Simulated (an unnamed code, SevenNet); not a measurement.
# How the lattice parameter a of Mo₃Ge (Pm-3n, No. 223; start mp-494) moves with the method

No measured value is used here.

```json
[
 {"level (code)": "SevenNet-0 (SevenNet)", "value (Å)": "4.968"},
 {"level (code)": "SevenNet-l3i5 (SevenNet)", "value (Å)": "4.968"},
 {"level (code)": "LDA (unnamed code)", "value (Å)": "[?]"},
 {"level (code)": "PBE (unnamed code)", "value (Å)": "[?]"},
 {"level (code)": "PBEsol (unnamed code)", "value (Å)": "4.908"},
 {"level (code)": "PBE-D3(BJ) (unnamed code)", "value (Å)": "4.910"},
 {"level (code)": "PBE-D4 (unnamed code)", "value (Å)": "4.920"}
]
```

Fill in the missing entries.


- LDA (unnamed code), value (Å): 4.878
- PBE (unnamed code), value (Å): 4.959

SevenNet-0, SevenNet-l3i5, LDA, PBE, PBEsol, PBE-D3(BJ), PBE-D4: the relaxation could not lower the start's symmetry, so the cell can be a saddle point above a distorted one. The unnamed code's density-functional and Hartree–Fock values are scalar-relativistic unless marked +SOC, with PAW data made under PBE.

Machine-learned potentials (SevenNet-0, SevenNet-l3i5) are trained on DFT data, which may include these solids.

A start named mp-… is a Materials Project structure, which can be a computed phase never made.
